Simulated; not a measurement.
# A computed series for Sn: response to strain

Base system: Sn in the diamond structure (space group Fd-3m, No. 227; a = 6.566 Å).

Strains are applied to the cell and any free atomic positions relax.

Level of theory: r2SCAN, PAW, cutoff 500 eV, scalar-relativistic without spin-orbit coupling.

Candidates:
(a) isotropic strain +0.50 %
(b) isotropic strain +1.00 %
(c) isotropic strain +3.00 %
(d) isotropic strain +1.50 %
(e) isotropic strain +2.50 %

Notes on the quantities. energy relative to the base: free energy F.

Task: Order them by energy relative to the base, lowest first.

Result: (a) isotropic strain +0.50 % (+1.0 meV/atom), (b) isotropic strain +1.00 % (+4.1 meV/atom), (d) isotropic strain +1.50 % (+9.0 meV/atom), (e) isotropic strain +2.50 % (+24 meV/atom), (c) isotropic strain +3.00 % (+34 meV/atom)

Stability against distortions was not tested.
